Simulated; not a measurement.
A calculation on PbSe (Cmcm, No. 63, 4 atoms in the cell; start mp-1063670; high-pressure phase) returned equilibrium volume per atom 28.06 Å³/atom, formation enthalpy -0.518 eV/atom.

Problem. Which level of theory produced these numbers?
(A) LDA
(B) PBE-D3(BJ)
(C) r²SCAN+rVV10
(D) r²SCAN-D4

Solution. B, PBE-D3(BJ)

The others give: r²SCAN+rVV10 28.41 Å³/atom, -0.634 eV/atom; r²SCAN-D4 28.82 Å³/atom, -0.641 eV/atom; LDA 26.69 Å³/atom, -0.478 eV/atom.

Unless a cell is named, each level is at its own relaxed cell (LDA 26.69, PBE-D3(BJ) 28.06, r²SCAN-D4 28.82, r²SCAN+rVV10 28.41 Å³/atom).

Caveats: a distance lies near a switch of the dispersion term, which can move the cell (PBE-D3(BJ)); the relaxation could not lower the start's symmetry, so the cell can be a saddle point above a distorted one (r²SCAN+rVV10, r²SCAN-D4, LDA, PBE-D3(BJ)). The program's density-functional and Hartree–Fock values are scalar-relativistic unless marked +SOC, with PAW data made under PBE.

A start named mp-… is a Materials Project structure, which need not be a measured phase.
